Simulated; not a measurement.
Take AlN in the wurtzite structure (space group P6_3mc, No. 186; a = 3.1302 Å, c = 5.0180 Å) as the base. Axes: x lies along a and z along c of the hexagonal cell.

Level of theory: PBE, PAW, cutoff 420 eV, no spin-orbit coupling.

Perturbation: the cell is compressed by 1.20 % along z with no lateral relaxation, atoms relaxed at fixed cell.

### Question
What happens to the electron mass, stress and energy relative to the base?

### Answer
The in-plane electron mass stays at about 0.30 mₑ (at Γ), practically unchanged from the base; the stress (xx, yy, zz, yz, xz, xy; compression positive) comes out as (1.24, 1.24, 4.25, 0.00, 0.00, 0.00) GPa; the energy grows by 1.7 meV/atom.

The levels and masses belong to the bands next to the band gap. The cells carry an imposed strain or load. Effective masses come from finite differences of ±0.01 Å⁻¹. Stability against distortions was not tested.
